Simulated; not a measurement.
System: interstitial Al in corundum (charge state +3). The step: Al moves alone to another site; the atom moves 1.13 Å along (0.00, 0.00, -0.09) of the unit cell; the moving atom starts with neighbours 3 O at 1.82, 3 O at 2.10 Å and ends with 3 O at 1.78, 3 O at 2.21 Å. DFT values are from the program (plane-wave PAW, 420 eV unless said) in a cell of 120 host sites, spin-restricted, static, with no finite-size correction. The charge state is imposed; whether it is stable for some Fermi level was not computed. Sites that were not tried may lie lower. For the PBE band: the program found a first-order saddle point.

```tsv
Level	Forward barrier (eV)	Cost of the band or of the saddle's single point
CHGNet universal potential (has no charge state), its own band	0.69	-
PBE, the Γ point alone, band relaxed	0.99	about 15 core-minutes (a rough figure)
PBE, a 2×2×2 k-point mesh shifted by half a step along c, same geometries	0.99	roughly 2.1 core-minutes
r2SCAN at 500 eV, the Γ point alone, same geometries	?	about 50 core-seconds (a rough figure)
```

Fill in the missing entries.


- r2SCAN at 500 eV, the Γ point alone, same geometries, Forward barrier (eV): 1.02

The program is a code for electronic structure.
